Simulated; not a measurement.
HgS (model structure, started from the cinnabar type, P3₂21, No. 154, 6 atoms in the cell), treated with r²SCAN+rVV10 (plane waves, PAW).

From the output:

```
Crystal: 6 atoms, lattice volume = 143.165 Å³
Basis set: ecut = 560 eV, 4261 PW (Γ), exchange–correlation on 108×108×225 points (27 copies of the dense FFT grid, shifted against one another)
Bands: 47, of which v1, the nominal top of the filled ones, is band 39 counted from 1 (38 counted from 0)
Symmetry: 6 space group operations
Space group: P3221 (ITA 154), of the structure as read, at distance tolerance 5.2e-5 Å
k-points: 69 of 576 (time reversal used)
Initial density: superposition of atomic densities (chi_scale 0.1, normalization cell, long waves kept (reshape's long-wave potential 0.00 eV rms))
Functional: x = r2scan, c = r2scan + rvv10(b = 11.95, C = 0.0093); τ floored in thin density (d = 2e-4 eV/Å³)
SCF iter   1: F=—  HF=-44196.504233 eV  |F-HF|=—  |Δ(HF+E_count)|=         —  Δρ=3.03e-2  dr2=9.84e-1  dr2_τ=9.70e-2
SCF iter   2: F=—  HF=-44196.541849 eV  |F-HF|=—  |Δ(HF+E_count)|=   3.76e-2  Δρ=1.76e-2  dr2=3.07e-1  dr2_τ=1.65e-2
  ...
SCF iter   8: F=—  HF=-44196.558601 eV  |F-HF|=—  |Δ(HF+E_count)|=   3.43e-8  Δρ=2.33e-6  dr2=9.02e-9  dr2_τ=9.48e-10
SCF iter   9: F=-44196.558601 eV  HF=-44196.558601 eV  |F-HF|=5.09e-11  |Δ(HF+E_count)|=   1.80e-9  Δρ=3.30e-7  dr2=1.66e-10  dr2_τ=1.51e-11
SCF 1 converged in 9 iterations: F = -44196.558601 eV  dr2 = 1.66e-10
SCF converged after 9 iterations
Free energy (F): -44196.558601 eV
Internal energy: -44196.558601 eV  (E = F + TS)
E sigma→0 (E₀):  -44196.558601 eV
Fermi energy:    9.254534 eV
--- Forces (eV/Å), atoms counted from 1 ---
  atom   1  Hg    -0.00187710    -0.00000000    -0.00000000
  atom   2  Hg     0.00093855    -0.00162562     0.00000000
  atom   3  Hg     0.00093855     0.00162562     0.00000000
  atom   4  S      0.00203279     0.00000000     0.00000000
  atom   5  S     -0.00101639     0.00176045     0.00000000
  atom   6  S     -0.00101639    -0.00176045     0.00000000
--- Stress (GPa, compression-positive) ---
        0.001090      -0.000000       0.000000
       -0.000000       0.001090      -0.000000
        0.000000      -0.000000       0.011890
  P = ⅓ Tr σ = 0.0047 GPa (0.047 kbar)
```

Problem. Write an input file that could have produced this run (the log leaves some choices open).

Solution. Several could match; the one computed here: 
Input:
```yaml
crystal:
  lattice:
    - [4.163800018, 0.0, 0.0]
    - [-2.081900009, 3.6059565919, 0.0]
    - [0.0, 0.0, 9.5351077396]
  atoms:
    - { symbol: Hg, position: [0.7241767553, 0.0, 0.6666666667] }
    - { symbol: Hg, position: [0.0, 0.7241767553, 0.3333333333] }
    - { symbol: Hg, position: [0.2758232447, 0.2758232447, 0.0] }
    - { symbol: S, position: [0.4916694984, 0.0, 0.1666666667] }
    - { symbol: S, position: [0.0, 0.4916694984, 0.8333333333] }
    - { symbol: S, position: [0.5083305016, 0.5083305016, 0.5] }
basis:
  ecutwfc: 560
  ecutrho_ratio: 4
  xc_grid: 3
kpoints:
  mp_grid: { grid: [12, 12, 4] }
  band_path:
    path:
      - [0.0, 0.0, 0.0]
      - [0.0625, 0.0, 0.0]
      - [0.125, 0.0, 0.0]
      - [0.1875, 0.0, 0.0]
      - [0.25, 0.0, 0.0]
      - [0.3125, 0.0, 0.0]
      - [0.375, 0.0, 0.0]
      - [0.4375, 0.0, 0.0]
      - [0.5, 0.0, 0.0]
      - [0.458333, 0.083333, 0.0]
      - [0.416667, 0.166667, 0.0]
      - [0.375, 0.25, 0.0]
      - [0.333333, 0.333333, 0.0]
      - [0.3, 0.3, 0.0]
      - [0.266667, 0.266667, 0.0]
      - [0.233333, 0.233333, 0.0]
      - [0.2, 0.2, 0.0]
      - [0.166667, 0.166667, 0.0]
      - [0.133333, 0.133333, 0.0]
      - [0.1, 0.1, 0.0]
      - [0.066667, 0.066667, 0.0]
      - [0.033333, 0.033333, 0.0]
      - [0.0, 0.0, 0.25]
      - [0.0, 0.0, 0.5]
      - [0.0625, 0.0, 0.5]
      - [0.125, 0.0, 0.5]
      - [0.1875, 0.0, 0.5]
      - [0.25, 0.0, 0.5]
      - [0.3125, 0.0, 0.5]
      - [0.375, 0.0, 0.5]
      - [0.4375, 0.0, 0.5]
      - [0.5, 0.0, 0.5]
      - [0.458333, 0.083333, 0.5]
      - [0.416667, 0.166667, 0.5]
      - [0.375, 0.25, 0.5]
      - [0.333333, 0.333333, 0.5]
      - [0.3, 0.3, 0.5]
      - [0.266667, 0.266667, 0.5]
      - [0.233333, 0.233333, 0.5]
      - [0.2, 0.2, 0.5]
      - [0.166667, 0.166667, 0.5]
      - [0.133333, 0.133333, 0.5]
      - [0.1, 0.1, 0.5]
      - [0.066667, 0.066667, 0.5]
      - [0.033333, 0.033333, 0.5]
      - [0.5, 0.0, 0.25]
      - [0.333333, 0.333333, 0.25]
    npoints: 1
hamiltonian:
  xc: r2scan
  dispersion: rvv10
  pseudopotentials: { paw: { folder: ./paw }, kind: paw }
scf:
  occupations: { method: fermi_dirac, width: 0.01 }
  convergence: { dr2_threshold: 0.0000000006 }
output:
  forces: true
  stress: true
  eigenvalues: true
  write_bands: true
```

The PAW data were made under PBE.

A model structure was made by putting elements into a prototype or built by hand; here it ended with the formula and space group of a phase in our tables.
